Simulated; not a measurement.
## bcc Mo (0 0 1) on silicon (0 0 1), P on 2 of 5 substrate sites at each interface (film strained to the substrate, started from cuts of the bulks and a machine-learned relaxation)

A periodic stack without vacuum, bcc Mo (0 0 1) on silicon (0 0 1), P on 2 of 5 substrate sites at each interface (film strained to the substrate, started from cuts of the bulks and a machine-learned relaxation): substrate slab Si56P4, film Mo48, surface cells [[-3, -1], [-1, -2]] and [[-2, 2], [-2, -2]], film strained by -3.3 and -3.3 %, outermost planes Si/Si and Mo/Mo as cut, which need not be the usual terminations and can put a slab off its formula.

The start was prepared with a machine-learned potential, and the result is one local minimum, with the in-plane cell held and forces under 0.04 eV/Å; the film can end far from its bulk form.

These are PBE (plane waves to 420 eV, PAW) values and carry that method's errors. No spin–orbit coupling; the runs are not spin-polarised; PBE gaps are too small against experiment. Its k-point mesh 3×3×1, Fermi–Dirac width 0.05 eV.

The interface area is 74.8 Å² and the period is 24.81 Å. The gaps between the outermost planes at the two interfaces is 0.45 and 0.76 Å and the Mo–Si contacts across the interfaces within 1.22 times the sum of covalent radii is 62, mean 2.66 Å. The Mo–P contacts across the interfaces within 1.22 times the sum of covalent radii is 20, mean 2.54 Å, the hole barrier (PBE) is 0.22 eV and the electron barrier (PBE) is 0.39 eV.

```
CELL_PARAMETERS angstrom
      8.64707    -0.00190     0.22113
     -0.00085     8.64791     0.21378
      0.16102    -1.86490    24.77945
ATOMIC_POSITIONS crystal
  Si 0.83160 0.63614 0.08618
  Si 0.50748 0.87279 0.08672
  Si 0.58784 0.14344 0.03106
  Si 0.06729 0.61970 0.03577
  Si 0.07063 0.13959 0.03289
  P  0.59181 0.63039 0.03128
  P  0.31947 0.89991 0.02572
  Si 0.29524 0.36987 0.04191
  Si 0.82680 0.37176 0.02993
  Si 0.84811 0.89978 0.03412
  Si 0.94712 0.35881 0.17515
  Si 0.52798 0.55535 0.16874
  Si 0.73566 0.98232 0.18130
  Si 0.33804 0.16842 0.17486
  Si 0.14152 0.76554 0.16800
  Si 0.72981 0.40250 0.12364
  Si 0.34414 0.65340 0.10679
  Si 0.57453 0.12610 0.12694
  Si 0.15233 0.25897 0.11607
  Si 0.92504 0.87104 0.12415
  Si 0.82366 0.68222 0.28210
  Si 0.42839 0.87933 0.28419
  Si 0.62712 0.29284 0.28392
  Si 0.22326 0.48584 0.28427
  Si 0.03847 0.07489 0.28513
  Si 0.62558 0.77008 0.22592
  Si 0.23836 0.96659 0.22678
  Si 0.42585 0.37966 0.22963
  Si 0.03232 0.57749 0.22658
  Si 0.84303 0.18013 0.23540
  Si 0.92200 0.39565 0.39170
  Si 0.50632 0.59852 0.39811
  Si 0.71973 0.00668 0.39001
  Si 0.32130 0.19608 0.39541
  Si 0.11836 0.79463 0.39557
  Si 0.71796 0.49653 0.34145
  Si 0.32045 0.68986 0.33973
  Si 0.52357 0.09707 0.33643
  Si 0.12835 0.28628 0.33866
  Si 0.92454 0.88519 0.33879
  Si 0.80412 0.72208 0.48698
  Si 0.40743 0.90825 0.51306
  Si 0.61763 0.31171 0.50128
  Si 0.19141 0.50198 0.51769
  Si 0.02630 0.13132 0.50369
  Si 0.59778 0.82698 0.44413
  Si 0.22152 0.99919 0.45050
  Si 0.39995 0.40113 0.45626
  Si 0.02224 0.59447 0.44894
  Si 0.82298 0.20605 0.44757
  P  0.86968 0.57292 0.60204
  P  0.61433 0.84311 0.60018
  Si 0.86243 0.09266 0.60346
  Si 0.37145 0.07473 0.59551
  Si 0.13495 0.83509 0.59734
  Si 0.66042 0.55927 0.53949
  Si 0.38617 0.66304 0.56470
  Si 0.60216 0.29963 0.59545
  Si 0.11342 0.27888 0.58390
  Si 0.93872 0.89351 0.54113
  Mo 0.60885 0.83241 0.71690
  Mo 0.10476 0.83112 0.71601
  Mo 0.35315 0.58756 0.71673
  Mo 0.60592 0.34677 0.71641
  Mo 0.86052 0.59164 0.71425
  Mo 0.10598 0.34717 0.71686
  Mo 0.35625 0.09019 0.71918
  Mo 0.85744 0.09034 0.71902
  Mo 0.60296 0.57972 0.63991
  Mo 0.13725 0.55617 0.62161
  Mo 0.35581 0.33101 0.65319
  Mo 0.61030 0.07878 0.65752
  Mo 0.86559 0.33753 0.65230
  Mo 0.11537 0.08078 0.65710
  Mo 0.36562 0.82631 0.65536
  Mo 0.86493 0.83348 0.64724
  Mo 0.59559 0.85801 0.84556
  Mo 0.09527 0.85699 0.84574
  Mo 0.34510 0.60839 0.84621
  Mo 0.59442 0.35839 0.84516
  Mo 0.84445 0.60834 0.84594
  Mo 0.09560 0.35929 0.84530
  Mo 0.34532 0.10754 0.84574
  Mo 0.84508 0.10802 0.84521
  Mo 0.60124 0.59889 0.78242
  Mo 0.10047 0.59903 0.78329
  Mo 0.35047 0.35029 0.78320
  Mo 0.60087 0.09896 0.78335
  Mo 0.85094 0.35009 0.78282
  Mo 0.10109 0.09844 0.78389
  Mo 0.35052 0.84694 0.78363
  Mo 0.85192 0.84817 0.78272
  Mo 0.58492 0.87391 0.98302
  Mo 0.08734 0.87531 0.97416
  Mo 0.33046 0.62287 0.99518
  Mo 0.57709 0.38283 0.97697
  Mo 0.83250 0.62988 0.97917
  Mo 0.08124 0.37685 0.97249
  Mo 0.33536 0.13232 0.97627
  Mo 0.83405 0.12444 0.97313
  Mo 0.58497 0.61986 0.91217
  Mo 0.09303 0.61880 0.91181
  Mo 0.34057 0.37326 0.91192
  Mo 0.58825 0.11791 0.91085
  Mo 0.83570 0.37013 0.91046
  Mo 0.09131 0.11689 0.91004
  Mo 0.34348 0.86414 0.91344
  Mo 0.83759 0.86522 0.91076
```
